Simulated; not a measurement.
**Cost against accuracy: kpoints.mp_grid.grid for a (001) slab of AuAl2 (cut from a parent of space group no. 225; 12 atoms in the cell)**

Cell: a = 4.2426 Å, b = 6.0000 Å, c = 26.5000 Å, α = 90.00°, β = 90.00°, γ = 135.00°.

Method of the run: revPBE, PAW files made with PBE (plane waves).

Base settings: basis.ecutwfc = 30.9 Ry; kpoints.mp_grid.grid = 7 5 1; hamiltonian.xc = revpbe; hamiltonian.pseudopotentials = {kind: paw} (the program's default PAW files); scf.occupations.method = gaussian; scf.occupations.width = 0.0073 Ry.

Misses are taken against the tightest run, 21 15 1, which need not be fully converged itself. The energy is the free energy per atom.

The count of work is k-points × plane waves × bands × iterations; it is no time, and leaves out set-up, grids and terms that scale otherwise. Core times come from one kind of shared machine and are given to one figure; runs under 30 s give none.

The starting cell has typed, rounded lattice constants, without a prior relaxation at this level. The slab is cut from that crystal, and its faces are unrelaxed. Its atoms were displaced at random. The two faces of this cut differ, and no dipole correction was used. In the base run, forces exceed 1 eV/Å.

```tsv
kpoints.mp_grid.grid	energy less reference (meV/atom)	largest difference in the force on any atom (eV/Å)	count of work / reference	core time / reference (rough)
1 1 1	1421.47	1.909	0.016	–
2 2 1	81.72	0.817	0.033	–
3 2 1	33.02	0.283	0.035	–
3 3 1	20.27	0.254	0.038	–
4 3 1	8.20	0.167	0.053	–
7 5 1	-2.35	0.129	0.11	–
10 8 1	-0.37	0.032	0.27	0.3
12 9 1	1.01	0.026	0.35	0.3
14 10 1	-0.60	0.025	0.46	0.4
17 12 1	-0.07	0.024	0.65	0.6
21 15 1	0.00	0.000	1.0	1
```

Coarsest setting among those run that, with all tighter ones, holds the energy within 10 meV/atom of the reference: 4 3 1, off by 8.2 meV/atom; it needs 0.053 of the reference's count of work.

Coarsest setting among those run that, with all tighter ones, holds the energy within 0.5 meV/atom of the reference: 17 12 1, off by 0.07 meV/atom; its saving against the reference is no more than about a factor of 2 in the count of work. The coarser 10 8 1 also lies inside, but a setting between leaves the range again, so that is luck.

Smallest miss in the energy for at most 0.1 times the reference's count of work: 4 3 1, with a miss of 8.2 meV/atom at a count of 0.053.

The step from 1 1 1 to 4 3 1: it takes the miss in the energy from 1400 to 8.2 meV/atom, for 3.4 times the count of work.

Left out of this page: 1 run of the series stopped by limits of time or memory.

Keys are those of the program.
